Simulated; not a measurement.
## How the bulk modulus B0 of MoS₂ (R3m, No. 160, 3 atoms in the cell; start mp-1434; the layered 3R polytype; the commoner 2H polytype has another space group) moves with the method

No measured value is used here. The layers are held together largely by van der Waals forces, and no dispersion correction was added at any level, so the spacing of the layers and B0 depend strongly on the functional.

| level (code) | value (GPa) | cell (Å³/atom) |
|---|---|---|
| LDA | 40.9 | 16.91 |
| PBE | ___ | 21.59 |
| PBEsol | 17.3 | 17.93 |
| r²SCAN | 17.6 | 19.04 |

### Question
What belongs in the gaps?

### Answer

- PBE, value (GPa): 1.46

The crystal itself was run without spin with LDA, PBE, PBEsol, r²SCAN; a magnetic state was not tried in these runs. LDA, PBE, PBEsol, r²SCAN: the bulk modulus is −V dP/dV from two relaxed cells at ±2 % in volume. LDA, PBE, PBEsol, r²SCAN: the relaxation could not lower the start's symmetry, so the cell can be a saddle point above a distorted one. Each level is taken at its own relaxed cell. Cutoffs differ between the levels. The program's density-functional and Hartree–Fock values are scalar-relativistic unless marked +SOC, with PAW data made under PBE.

A start named mp-… is a Materials Project structure, which need not be a measured phase.
